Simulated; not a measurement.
# GaN: energy against volume

GaN (zinc blende, F-43m, 11.375 Å³/atom at rest, cube axes along x, y and z) under an equal strain ε along all three axes. r2SCAN in a plane-wave DFT program (PAW, default set), 500 eV, 13×13×13 Γ-centred mesh, Fermi-Dirac smearing 0.05 eV; ions are relaxed within the symmetry of each cell.

Here V stands for volume and E for E less E0.

| volume (Å³/atom) | E less E0 (meV/atom) | pressure (GPa) |
|---|---|---|
| 10.381 | ? | ? |
| 10.706 | 26.86 | 13.57 |
| 10.871 | 14.85 | 9.82 |
| 11.037 | 6.49 | 6.32 |
| 11.205 | 1.60 | 3.05 |
| 11.375 | 0.00 | 0.00 |
| 11.546 | 1.55 | -2.85 |
| 11.719 | 6.08 | -5.50 |
| 11.894 | 13.45 | -7.97 |
| 12.071 | 23.52 | -10.26 |

Question: Using the third-order Birch-Murnaghan form, a cubic in V^(-2/3), estimate the missing E at V = 10.381 from the other rows, showing the fit.

Answer: With u = V^(-2/3) - 0.198, the rows have u = 0.007865, 0.005776, 0.003728, 0.001706, -0.000288, -0.002245, -0.004177, -0.006082, -0.007963. Least squares gives E = 0.041 + 227.56·u + 401867·u² + 366085·u³. Residuals (row less fit): -0.008, 0.017, -0.003, -0.001, -0.009, -0.001, 0.005, 0.010, -0.006; standard error 0.011 (degrees of freedom: 5). Its minimum lies at u = -0.000283, so V0 = (0.197717)^(-3/2) = 11.37. There d²E/du² = 803100, so B0 = (4/9) × 11.37^(-7/3) × 803100 × 0.160218 = 197 GPa (the last factor turns the table's units into GPa). At the withheld row, u = 0.012139, so E = 0.041 + 227.56 × 0.012139 + 401867 × 0.012139² + 366085 × 0.012139³ = 62.675 meV/atom. The calculation gives 62.49 meV/atom, 0.185 meV/atom below the prediction (0.3 % of the range of E in the table). The row lies outside the fitted rows, so this is an extrapolation. From the scatter of the fitted rows alone, a prediction at this place has a standard error of 0.053 meV/atom, so the miss is 3.5 times that.

Other structures, which can take over under pressure, weren't tried. GaN is here a metastable form; wurtzite is the usual one. Rows are the converged runs of the series near zero and its far end; series whose fitted rows scatter by over a few per cent of the range, as at a crossing or softening among them, aren't shown in this form.
